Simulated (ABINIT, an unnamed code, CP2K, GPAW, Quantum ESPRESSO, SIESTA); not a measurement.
One structure in several programs: the (100) slab of Ca (cut from a parent of space group no. 225; 4 atoms in the cell)

Self-consistent single point, at a second geometry (lattice scaled in the plane by 0.98). First geometry:

```yaml
crystal:
  lattice:
    - [3.94341, 0.00000, 0.00000]
    - [-3.94341, 3.94341, 0.00000]
    - [0.00000, 0.00000, 24.36530]
  atoms:
    - { symbol: Ca, position: [0.98358, 0.99994, 0.44516] }
    - { symbol: Ca, position: [0.01025, 0.50275, 0.32725] }
    - { symbol: Ca, position: [0.00630, 0.00273, 0.67052] }
    - { symbol: Ca, position: [0.99987, 0.49457, 0.55707] }
```

Shared settings, as the unnamed code writes them: kpoints.mp_grid.grid = 6 4 1; scf.occupations.method = fermi_dirac; scf.occupations.width = 0.1 eV. Potentials and cutoffs stand in the table.

| code | model | ΔF from the first geometry (meV/atom) | largest force (eV/Å) | cutoff |
|---|---|---|---|---|
| Quantum ESPRESSO | PBE, PseudoDojo standard norm-conserving (PBE) pseudopotentials | -8.2 | 0.243 | 70 Ry |
| ABINIT | PBE, PAW (JTH v2.0 PBE PAW) | -8.1 | 0.243 | 20 Ha |
| GPAW | PBE, GPAW PAW datasets PBE (gpaw-data 1.0.1) | -7.5 | 0.244 | 550 eV |
| CP2K | PBE, GPW, DZVP-MOLOPT-SR-GTH basis, GTH-PBE potentials (GTH_POTENTIALS) | 0.0 | 0.250 | grid 500 Ry |
| unnamed code | PBE, PAW files | -8.1 | 0.243 | default |
| SIESTA | GGA PBE, numerical atomic orbitals TZP, PseudoDojo PBE standard norm-conserving potentials (rewritten from UPF to PSML) | 29.3 | 0.462 | grid 400 Ry |

Size of the force on each atom (eV/Å): Sizes of forces hide their directions.

| code | Ca1 | Ca2 | Ca3 | Ca4 |
|---|---|---|---|---|
| Quantum ESPRESSO | 0.243 | 0.146 | 0.046 | 0.141 |
| ABINIT | 0.243 | 0.144 | 0.045 | 0.142 |
| GPAW | 0.244 | 0.138 | 0.038 | 0.141 |
| CP2K | 0.250 | 0.067 | 0.066 | 0.137 |
| unnamed code | 0.243 | 0.145 | 0.045 | 0.141 |
| SIESTA | 0.307 | 0.303 | 0.462 | 0.139 |

The spread over the programs that give each value: ΔF from the first geometry within 37.5 meV/atom; largest force within 0.219 eV/Å.

CP2K and SIESTA use small atom-centred bases, whose incompleteness enters pressures, forces and empty levels differently from a plane-wave cutoff. In the force vectors, CP2K (by 0.103) and SIESTA (by 0.501) lie more than 0.08 eV/Å from the median of the plane-wave programs. Quantum ESPRESSO uses the same family of potentials as SIESTA and agrees with the other plane-wave programs, so SIESTA's positive ΔF and its 0.462 eV/Å on Ca3 are numerical artefacts of its run (the basis, the real-space grid or the rewritten potentials may be the cause; these rows don't tell which), not properties of the slab.

The shared mesh is coarse (it stands for a supercell whose shortest vector is 17 Å), so the values are not converged in it.

The starting cell comes from a database of computed structures (which also holds hypothetical and non-ambient phases and stackings), without a prior relaxation at this level. The slab is cut from that crystal, and its faces are unrelaxed. Its atoms were displaced at random. For this run, on top of that: lattice scaled in the plane by 0.98.

Keys are those of the unnamed code.
